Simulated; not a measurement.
Base system: Ag$_{2}$O (space group Pn-3m, No. 224; a = 4.812 Å). Axes: x, y, z lie along the cube axes.

Method: PBE/PAW, scalar-relativistic without spin-orbit coupling.

Strains are applied to the cell and any free atomic positions relax.

One change was made to it. Results:

The pressure (mean of the normal stresses, compression positive) goes from zero to -0.4 GPa; the energy is nearly the same; the band gap stays zero.

Problem. Which change produced these results?
A. uniaxial strain ε_zz = +1.80 %
B. uniaxial strain ε_zz = +0.60 %
C. uniaxial strain ε_zz = +3.00 %
D. uniaxial strain ε_zz = +2.40 %

Solution. B, uniaxial strain ε_zz = +0.60 %. For comparison, the pressure in the other runs: uniaxial strain ε_zz = +3.00 % gives -1.9 GPa; uniaxial strain ε_zz = +1.80 % gives -1.2 GPa; uniaxial strain ε_zz = +2.40 % gives -1.6 GPa.

A case with no gap was solved on a k-mesh chosen for an insulator, which is coarse for it. Stability against distortions was not tested. No Hubbard U is applied, and correlation can decide whether such a compound is a metal. The final runs are not spin-polarised. A zero or small gap of Ag2O can be the functional's error rather than a property of the material.
